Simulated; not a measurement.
Consider the energy of configuration A over configuration B. The value is E(A) − E(B).

Cell A: a layer of C (graphite, P6₃/mmc), 74 atoms, hexagonal cell of 14.79 Å (189.4 Å²), symmetry Cm within 0.02 Å, 2.0 Å thick under 15 Å of vacuum, in-plane vectors held at the crystal's; planes from bottom to top: C72 | H2, its two faces unlike (dipole correction applied); added, foreign or displaced atoms, above the top plane and within the planes: two times CH bound through C to 3 C at 1.49–1.51 Å; spin state with PBE: net moment 1.8 μB a cell, k-point mesh 2×2×1.
```yaml
crystal:
  lattice:
    - [14.78977, 0.00000, 0.00000]
    - [-7.39488, 12.80832, 0.00000]
    - [0.00000, 0.00000, 17.32509]
  atoms:
    - { symbol: C, position: [0.05509, 0.11087, 0.45668] }
    - { symbol: C, position: [0.11043, 0.05542, 0.45955] }
    - { symbol: C, position: [0.05522, 0.27758, 0.45564] }
    - { symbol: C, position: [0.11030, 0.22157, 0.45837] }
    - { symbol: C, position: [0.05564, 0.44423, 0.45681] }
    - { symbol: C, position: [0.11092, 0.38826, 0.45762] }
    - { symbol: C, position: [0.05551, 0.61085, 0.45904] }
    - { symbol: C, position: [0.11113, 0.55508, 0.45803] }
    - { symbol: C, position: [0.05553, 0.77781, 0.45982] }
    - { symbol: C, position: [0.11121, 0.72213, 0.45966] }
    - { symbol: C, position: [0.05540, 0.94433, 0.45817] }
    - { symbol: C, position: [0.11092, 0.88903, 0.46032] }
    - { symbol: C, position: [0.22132, 0.11132, 0.46723] }
    - { symbol: C, position: [0.27744, 0.05527, 0.46804] }
    - { symbol: C, position: [0.22120, 0.27667, 0.46635] }
    - { symbol: C, position: [0.27425, 0.22022, 0.47423] }
    - { symbol: C, position: [0.22266, 0.44340, 0.46118] }
    - { symbol: C, position: [0.27690, 0.38792, 0.46652] }
    - { symbol: C, position: [0.22289, 0.61044, 0.45841] }
    - { symbol: C, position: [0.27810, 0.55523, 0.46015] }
    - { symbol: C, position: [0.22248, 0.77782, 0.45904] }
    - { symbol: C, position: [0.27826, 0.72220, 0.45803] }
    - { symbol: C, position: [0.22273, 0.94546, 0.46290] }
    - { symbol: C, position: [0.27816, 0.88911, 0.46019] }
    - { symbol: C, position: [0.38972, 0.11216, 0.46845] }
    - { symbol: C, position: [0.44479, 0.05588, 0.46027] }
    - { symbol: C, position: [0.38632, 0.27582, 0.49944] }
    - { symbol: C, position: [0.44522, 0.22094, 0.47665] }
    - { symbol: C, position: [0.39001, 0.44332, 0.47155] }
    - { symbol: C, position: [0.44278, 0.39055, 0.48411] }
    - { symbol: C, position: [0.38993, 0.61068, 0.46118] }
    - { symbol: C, position: [0.44542, 0.55644, 0.46652] }
    - { symbol: C, position: [0.38911, 0.77770, 0.45681] }
    - { symbol: C, position: [0.44507, 0.72241, 0.45762] }
    - { symbol: C, position: [0.38898, 0.94479, 0.45822] }
    - { symbol: C, position: [0.44471, 0.88906, 0.45573] }
    - { symbol: C, position: [0.55556, 0.11144, 0.45760] }
    - { symbol: C, position: [0.61116, 0.05579, 0.45367] }
    - { symbol: C, position: [0.55536, 0.27798, 0.47059] }
    - { symbol: C, position: [0.61109, 0.22224, 0.46058] }
    - { symbol: C, position: [0.55752, 0.44702, 0.49944] }
    - { symbol: C, position: [0.61240, 0.38811, 0.47665] }
    - { symbol: C, position: [0.55667, 0.61213, 0.46635] }
    - { symbol: C, position: [0.61311, 0.55909, 0.47423] }
    - { symbol: C, position: [0.55576, 0.77811, 0.45564] }
    - { symbol: C, position: [0.61176, 0.72303, 0.45837] }
    - { symbol: C, position: [0.55549, 0.94463, 0.45358] }
    - { symbol: C, position: [0.61123, 0.88920, 0.45293] }
    - { symbol: C, position: [0.72205, 0.11129, 0.45221] }
    - { symbol: C, position: [0.77767, 0.05566, 0.45119] }
    - { symbol: C, position: [0.72189, 0.27777, 0.45760] }
    - { symbol: C, position: [0.77754, 0.22217, 0.45367] }
    - { symbol: C, position: [0.72117, 0.44361, 0.46845] }
    - { symbol: C, position: [0.77746, 0.38854, 0.46027] }
    - { symbol: C, position: [0.72201, 0.61201, 0.46723] }
    - { symbol: C, position: [0.77806, 0.55589, 0.46804] }
    - { symbol: C, position: [0.72246, 0.77824, 0.45668] }
    - { symbol: C, position: [0.77791, 0.72291, 0.45955] }
    - { symbol: C, position: [0.72223, 0.94468, 0.45187] }
    - { symbol: C, position: [0.77788, 0.88933, 0.45328] }
    - { symbol: C, position: [0.88865, 0.11110, 0.45187] }
    - { symbol: C, position: [0.94401, 0.05545, 0.45328] }
    - { symbol: C, position: [0.88870, 0.27785, 0.45358] }
    - { symbol: C, position: [0.94414, 0.22210, 0.45293] }
    - { symbol: C, position: [0.88854, 0.44435, 0.45822] }
    - { symbol: C, position: [0.94427, 0.38862, 0.45573] }
    - { symbol: C, position: [0.88787, 0.61060, 0.46290] }
    - { symbol: C, position: [0.94423, 0.55517, 0.46019] }
    - { symbol: C, position: [0.88900, 0.77793, 0.45817] }
    - { symbol: C, position: [0.94430, 0.72242, 0.46032] }
    - { symbol: C, position: [0.88880, 0.94453, 0.45361] }
    - { symbol: C, position: [0.94434, 0.88899, 0.45595] }
    - { symbol: H, position: [0.56411, 0.45107, 0.56405] }
    - { symbol: H, position: [0.38226, 0.26922, 0.56405] }
```

Cell B: a layer of C (graphite, P6₃/mmc), 74 atoms, hexagonal cell of 14.79 Å (189.4 Å²), symmetry Cmm2 within 0.02 Å, 1.9 Å thick under 15 Å of vacuum, in-plane vectors held at the crystal's; planes from bottom to top: C72 | H2, its two faces unlike (dipole correction applied); added, foreign or displaced atoms, above the top plane: two times CH bound through C to 3 C at 1.50 Å; spin state with PBE: run without spin, k-point mesh 2×2×1.
```yaml
crystal:
  lattice:
    - [14.78977, 0.00000, 0.00000]
    - [-7.39488, 12.80832, 0.00000]
    - [0.00000, 0.00000, 17.32509]
  atoms:
    - { symbol: C, position: [0.05544, 0.11073, 0.45454] }
    - { symbol: C, position: [0.11073, 0.05544, 0.45454] }
    - { symbol: C, position: [0.05624, 0.27789, 0.45722] }
    - { symbol: C, position: [0.11122, 0.22257, 0.45686] }
    - { symbol: C, position: [0.05558, 0.44489, 0.45837] }
    - { symbol: C, position: [0.11215, 0.38909, 0.46032] }
    - { symbol: C, position: [0.05506, 0.61067, 0.45707] }
    - { symbol: C, position: [0.11054, 0.55535, 0.45807] }
    - { symbol: C, position: [0.05566, 0.77793, 0.45542] }
    - { symbol: C, position: [0.11110, 0.72273, 0.45621] }
    - { symbol: C, position: [0.05540, 0.94460, 0.45405] }
    - { symbol: C, position: [0.11114, 0.88886, 0.45458] }
    - { symbol: C, position: [0.22257, 0.11122, 0.45686] }
    - { symbol: C, position: [0.27789, 0.05624, 0.45722] }
    - { symbol: C, position: [0.22216, 0.27785, 0.46074] }
    - { symbol: C, position: [0.27785, 0.22216, 0.46074] }
    - { symbol: C, position: [0.22180, 0.44387, 0.46576] }
    - { symbol: C, position: [0.27743, 0.38822, 0.46690] }
    - { symbol: C, position: [0.22273, 0.61168, 0.46029] }
    - { symbol: C, position: [0.27831, 0.55678, 0.46685] }
    - { symbol: C, position: [0.22181, 0.77819, 0.45661] }
    - { symbol: C, position: [0.27780, 0.72220, 0.45895] }
    - { symbol: C, position: [0.22207, 0.94434, 0.45542] }
    - { symbol: C, position: [0.27727, 0.88890, 0.45621] }
    - { symbol: C, position: [0.38909, 0.11215, 0.46032] }
    - { symbol: C, position: [0.44489, 0.05558, 0.45837] }
    - { symbol: C, position: [0.38822, 0.27743, 0.46690] }
    - { symbol: C, position: [0.44387, 0.22180, 0.46576] }
    - { symbol: C, position: [0.38793, 0.44165, 0.47717] }
    - { symbol: C, position: [0.44165, 0.38793, 0.47717] }
    - { symbol: C, position: [0.38755, 0.61245, 0.47389] }
    - { symbol: C, position: [0.44404, 0.55596, 0.49767] }
    - { symbol: C, position: [0.38832, 0.77727, 0.46029] }
    - { symbol: C, position: [0.44322, 0.72169, 0.46685] }
    - { symbol: C, position: [0.38933, 0.94494, 0.45707] }
    - { symbol: C, position: [0.44465, 0.88946, 0.45807] }
    - { symbol: C, position: [0.55535, 0.11054, 0.45807] }
    - { symbol: C, position: [0.61067, 0.05506, 0.45707] }
    - { symbol: C, position: [0.55678, 0.27831, 0.46685] }
    - { symbol: C, position: [0.61168, 0.22273, 0.46029] }
    - { symbol: C, position: [0.55596, 0.44404, 0.49767] }
    - { symbol: C, position: [0.61245, 0.38755, 0.47389] }
    - { symbol: C, position: [0.55835, 0.61207, 0.47717] }
    - { symbol: C, position: [0.61207, 0.55835, 0.47717] }
    - { symbol: C, position: [0.55613, 0.77820, 0.46576] }
    - { symbol: C, position: [0.61178, 0.72257, 0.46690] }
    - { symbol: C, position: [0.55511, 0.94442, 0.45837] }
    - { symbol: C, position: [0.61091, 0.88785, 0.46032] }
    - { symbol: C, position: [0.72273, 0.11110, 0.45621] }
    - { symbol: C, position: [0.77793, 0.05566, 0.45542] }
    - { symbol: C, position: [0.72220, 0.27780, 0.45895] }
    - { symbol: C, position: [0.77819, 0.22181, 0.45661] }
    - { symbol: C, position: [0.72169, 0.44322, 0.46685] }
    - { symbol: C, position: [0.77727, 0.38832, 0.46029] }
    - { symbol: C, position: [0.72257, 0.61178, 0.46690] }
    - { symbol: C, position: [0.77820, 0.55613, 0.46576] }
    - { symbol: C, position: [0.72215, 0.77784, 0.46074] }
    - { symbol: C, position: [0.77784, 0.72215, 0.46074] }
    - { symbol: C, position: [0.72211, 0.94376, 0.45722] }
    - { symbol: C, position: [0.77743, 0.88878, 0.45686] }
    - { symbol: C, position: [0.88886, 0.11114, 0.45458] }
    - { symbol: C, position: [0.94460, 0.05540, 0.45405] }
    - { symbol: C, position: [0.88890, 0.27727, 0.45621] }
    - { symbol: C, position: [0.94434, 0.22207, 0.45542] }
    - { symbol: C, position: [0.88946, 0.44465, 0.45807] }
    - { symbol: C, position: [0.94494, 0.38933, 0.45707] }
    - { symbol: C, position: [0.88785, 0.61091, 0.46032] }
    - { symbol: C, position: [0.94442, 0.55511, 0.45837] }
    - { symbol: C, position: [0.88878, 0.77743, 0.45686] }
    - { symbol: C, position: [0.94376, 0.72211, 0.45722] }
    - { symbol: C, position: [0.88927, 0.94456, 0.45454] }
    - { symbol: C, position: [0.94456, 0.88927, 0.45454] }
    - { symbol: H, position: [0.55743, 0.44257, 0.56218] }
    - { symbol: H, position: [0.44257, 0.55743, 0.56218] }
```

Plane-wave PAW calculations with the program, its PAW set soft_1, cutoff 420 eV. The structures are at rest with PBE+D3(BJ), within the held lattices. Neutral cells; Fermi-Dirac smearing of at most 0.05 eV in the solids, energies taken to zero width. Larger cells are relaxed from a start prepared with the learned potential CHGNet, on a coarser mesh till forces fall under 0.03 eV/Å, which some starts already meet. No zero-point or thermal terms. No structure search was made; lower ones may exist. No search over spin orders was made beyond those shown. No correction for cell size. Cell B has symmetry Cmm2 within 0.02 Å and got no random move, so less symmetric positions, which may lie lower, weren't tried.

Problem. Give the value at the level PBE+D3(BJ).

Solution. 1.05 eV for A less B, so B lies lower.
